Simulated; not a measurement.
Start from SrTe in the rock salt structure (space group Fm-3m, No. 225; a = 6.719 Å). Axes: x, y, z lie along the cube axes.

Method: Kohn–Sham DFT with the PBE functional, run with PAW and 420 eV plane waves, no spin-orbit coupling.

Before the change:

The band gap is 1.78 eV and the electron mass comes out as 1.3 mₑ along k, 0.26 mₑ across (at X).

Modification: uniaxial strain ε_zz = −0.50 %, all other strain components held at zero; the atoms relax in the strained cell.

### Question
What does the calculation give for the band gap and electron mass after the change?

### Answer
The band gap decreases by 0.016 eV to 1.77 eV; the electron mass stays 1.3 mₑ along k, 0.26 mₑ across (at X).

With Te present, leaving out spin-orbit coupling can change the band edges. Masses are band curvatures over ±0.01 Å⁻¹ around the edge. Along k means along the line from Γ to the band edge. No phonon test of stability was made.
